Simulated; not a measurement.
Start of a relaxation of (Zr,Si)O2 alloy cell Zr7O16Si (tetragonal zirconia type start), prepared with a machine-learned potential:

```yaml
crystal:
  lattice:
    - [3.61830, 3.61941, -0.00031]
    - [-3.61834, 3.61944, 0.00140]
    - [-0.00250, 0.00157, 10.44339]
  atoms:
    - { symbol: Zr, position: [0.49893, 0.00317, 0.25388] }
    - { symbol: Zr, position: [0.49864, 0.00416, 0.74745] }
    - { symbol: Zr, position: [0.99895, 0.50282, 0.25388] }
    - { symbol: Zr, position: [0.99876, 0.50413, 0.74750] }
    - { symbol: Zr, position: [0.99834, 0.00347, 0.00071] }
    - { symbol: Si, position: [0.99940, 0.00377, 0.50070] }
    - { symbol: Zr, position: [0.49834, 0.50349, 0.00063] }
    - { symbol: Zr, position: [0.49902, 0.50426, 0.50068] }
    - { symbol: O, position: [0.24810, 0.75386, 0.15316] }
    - { symbol: O, position: [0.31015, 0.69285, 0.65425] }
    - { symbol: O, position: [0.74822, 0.25387, 0.15297] }
    - { symbol: O, position: [0.68770, 0.31531, 0.65424] }
    - { symbol: O, position: [0.19196, 0.81176, 0.41028] }
    - { symbol: O, position: [0.24666, 0.75543, 0.89894] }
    - { symbol: O, position: [0.80759, 0.19557, 0.40990] }
    - { symbol: O, position: [0.75027, 0.25232, 0.89898] }
    - { symbol: O, position: [0.24656, 0.25212, 0.10248] }
    - { symbol: O, position: [0.19097, 0.19612, 0.59144] }
    - { symbol: O, position: [0.74943, 0.75572, 0.10241] }
    - { symbol: O, position: [0.80719, 0.81198, 0.59140] }
    - { symbol: O, position: [0.31084, 0.31487, 0.34709] }
    - { symbol: O, position: [0.24866, 0.25396, 0.84837] }
    - { symbol: O, position: [0.68858, 0.69253, 0.34718] }
    - { symbol: O, position: [0.74845, 0.75389, 0.84833] }
```

Level of theory: PBE (plane waves to 420 eV, PAW). No spin–orbit coupling. Its k-point mesh 5×5×2, Fermi–Dirac width 0.01 eV.

Held fixed: nothing of the cell; free forces relaxed under 0.03 eV/Å.

**Question.** What does it relax into, and how much energy is released?

**Answer.** The energy falls by 0.104 eV, and the end has space group P-42m.

```yaml
crystal:
  lattice:
    - [3.59334, 3.59338, -0.00008]
    - [-3.59336, 3.59340, 0.00043]
    - [-0.00076, 0.00051, 10.41424]
  atoms:
    - { symbol: Zr, position: [0.49874, 0.00374, 0.25425] }
    - { symbol: Zr, position: [0.49880, 0.00384, 0.74713] }
    - { symbol: Zr, position: [0.99877, 0.50369, 0.25427] }
    - { symbol: Zr, position: [0.99883, 0.50388, 0.74715] }
    - { symbol: Zr, position: [0.99878, 0.00374, 0.00070] }
    - { symbol: Si, position: [0.99893, 0.00381, 0.50070] }
    - { symbol: Zr, position: [0.49880, 0.50373, 0.00070] }
    - { symbol: Zr, position: [0.49887, 0.50381, 0.50070] }
    - { symbol: O, position: [0.24248, 0.76002, 0.15546] }
    - { symbol: O, position: [0.30954, 0.69314, 0.65605] }
    - { symbol: O, position: [0.75486, 0.24768, 0.15544] }
    - { symbol: O, position: [0.68827, 0.31444, 0.65603] }
    - { symbol: O, position: [0.19425, 0.80849, 0.41181] }
    - { symbol: O, position: [0.25010, 0.75249, 0.90170] }
    - { symbol: O, position: [0.80362, 0.19917, 0.41179] }
    - { symbol: O, position: [0.74750, 0.25515, 0.90170] }
    - { symbol: O, position: [0.24999, 0.25516, 0.09971] }
    - { symbol: O, position: [0.19427, 0.19910, 0.58960] }
    - { symbol: O, position: [0.74732, 0.75254, 0.09970] }
    - { symbol: O, position: [0.80359, 0.80847, 0.58960] }
    - { symbol: O, position: [0.30953, 0.31446, 0.34536] }
    - { symbol: O, position: [0.24266, 0.24764, 0.84595] }
    - { symbol: O, position: [0.68824, 0.69319, 0.34536] }
    - { symbol: O, position: [0.75499, 0.76001, 0.84594] }
```
